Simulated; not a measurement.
# Predicting one run from its neighbours: the energy of slabs against their depth, a (001) slab of TiN (cut from a parent of space group no. 225; 12 atoms in the cell)

```
CELL_PARAMETERS angstrom
      3.01312     0.00000     0.00000
     -3.01312     3.01312     0.00000
      0.00000     0.00000    24.65301
ATOMIC_POSITIONS crystal
  N  0.00000 0.50000 0.37036
  N  0.00000 0.00000 0.28394
  N  0.00000 0.50000 0.54321
  N  0.00000 0.00000 0.45679
  N  0.00000 0.50000 0.71606
  N  0.00000 0.00000 0.62963
  Ti 0.00000 0.00000 0.37036
  Ti 0.00000 0.50000 0.28394
  Ti 0.00000 0.00000 0.54321
  Ti 0.00000 0.50000 0.45679
  Ti 0.00000 0.00000 0.71606
  Ti 0.00000 0.50000 0.62963
```
(The smallest cell of the table.)

Computed with PBEsol, PAW files made with PBE (plane waves).

Base settings: basis.ecutwfc = 420 eV; kpoints.mp_grid.grid = 12 12 1; hamiltonian.xc = pbesol; hamiltonian.pseudopotentials = {kind: paw} (the program's default PAW files); scf.occupations.method = fermi_dirac; scf.occupations.width = 0.1 eV.

The starting cell has typed, rounded lattice constants, without a prior relaxation at this level. The slab is cut from that crystal, and its faces are unrelaxed. Its lattice was rescaled by up to half a per cent. Spin polarisation is off, so a magnetic state, if there is one, cannot be reached. Forces in the cell shown exceed 1 eV/Å.

Deep slabs follow E = 2Aγ + N·e, so a straight line through E against N gives the surface energy without a separate bulk run; a round N·e is taken off to keep the numbers short. The area A is 9.079 Å².

| atoms N | E − N·(-1428.028 eV) (eV) |
|---|---|
| 12 | 1.2488 |
| 16 | ? |
| 20 | 0.6142 |
| 24 | 0.3049 |
| 28 | -0.0104 |

Problem. Fit the line to the 4 rows given and predict the withheld one.

Solution. Means: x̄ = 21.000, ȳ = 0.53937. Σ(x − x̄)(y − ȳ) = -11.01 and Σ(x − x̄)² = 140.0, so b = -0.07865 and a = ȳ − b·x̄ = 2.1910; γ = a/2A = 1.933 J/m² (unrelaxed) and e = -1428.1066 eV per atom. The largest residual of the fitted rows is 0.0038. At x = 16 the line gives 0.9326 eV. The run gave 0.9279 eV, a miss of 0.0047 eV. The table is a window of a longer ladder. The rows were chosen because the form fits them, the withheld one included, so this shows the method and is no test of the form.

Left out of this page: 1 run of the series outside the window shown, repeating another row's setting, or not comparable.

Keys are those of the program.
